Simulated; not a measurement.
Base system: MoS₂ in the 3R-MoS2 type structure (space group R3m, No. 160; a = 3.116 Å, c = 17.356 Å (hexagonal axes); layered, stacked along the Cartesian z axis).

Modification: cell and atoms relaxed at a pressure of 3 GPa.

Levels (PAW): PBEsol-D3(BJ) (420 eV, no spin-orbit coupling); r2SCAN (500 eV, without spin-orbit coupling); HSE06 (420 eV, no spin-orbit coupling).

One geometry, relaxed with PBEsol-D3(BJ), under each level:

| level | band gap | lowest conduction level above the VBM at special points | hole mass |
|---|---|---|---|
| PBEsol-D3(BJ) | 0.33 eV | S₀ 0.84 eV; S₂ 0.84 eV; H₀ 0.89 eV; H₂ 0.89 eV | 1.3 mₑ along k, 0.37 mₑ across (at T) |
| r2SCAN | 0.47 eV | S₀ 0.92 eV; S₂ 0.92 eV; H₀ 0.96 eV; H₂ 0.96 eV | 1.2 mₑ along k, 0.36 mₑ across (at T) |
| HSE06 | 0.85 eV | S₀ 1.29 eV; S₂ 1.29 eV; H₀ 1.34 eV; Γ 2.30 eV | – |

Single points use the geometry relaxed with PBEsol-D3(BJ), which binds the layers too tightly: already without load, c is clearly shorter than measured. This narrows the indirect gap at every level. Their cutoffs differ, which shifts pressures a little. The hybrid gap comes from the SCF mesh plus the semilocal run's edge points and a few special points and is an upper bound. Load acts through the strain it causes; cell and atoms are relaxed under it. Masses are band curvatures over ±0.01 Å⁻¹ around the edge. Along k means along the line from Γ to the band edge. No phonon test of stability was made.
